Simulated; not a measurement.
SrO, response to strain

Start from SrO in the rock salt structure (space group Fm-3m, No. 225; a = 5.122 Å). Axes: x, y, z lie along the cube axes.

Strains are applied to the cell and any free atomic positions relax.

The values are results of DFT with PBEsol, PAW potentials and a 420 eV plane-wave cutoff, no spin-orbit coupling, not measurements.

Notes on the quantities. pressure: mean of the normal stresses, compression positive; energy relative to the base: free energy F.

```csv
case,band gap,pressure,energy relative to the base
base,3.20 eV,0.00 GPa,0 meV/atom
uniaxial strain ε_zz = −3.00 %,3.01 eV,___,+9.9 meV/atom
uniaxial strain ε_zz = −2.50 %,3.04 eV,___,+6.7 meV/atom
uniaxial strain ε_zz = −1.50 %,___,1.52 GPa,+2.3 meV/atom
uniaxial strain ε_zz = +0.50 %,3.19 eV,-0.46 GPa,+0.2 meV/atom
uniaxial strain ε_zz = +1.00 %,3.18 eV,-0.90 GPa,+0.9 meV/atom
uniaxial strain ε_zz = +1.50 %,3.17 eV,-1.31 GPa,+2.0 meV/atom
uniaxial strain ε_zz = +2.00 %,3.16 eV,-1.70 GPa,+3.5 meV/atom
uniaxial strain ε_zz = +2.50 %,3.16 eV,___,+5.4 meV/atom
uniaxial strain ε_zz = +3.00 %,3.15 eV,-2.43 GPa,+7.6 meV/atom
```

### Question
What belongs in the blanks?

### Answer

- uniaxial strain ε_zz = −3.00 %, pressure: 3.28 GPa
- uniaxial strain ε_zz = −2.50 %, pressure: 2.66 GPa
- uniaxial strain ε_zz = −1.50 %, band gap: 3.11 eV
- uniaxial strain ε_zz = +2.50 %, pressure: -2.07 GPa

No phonon test of stability was made.
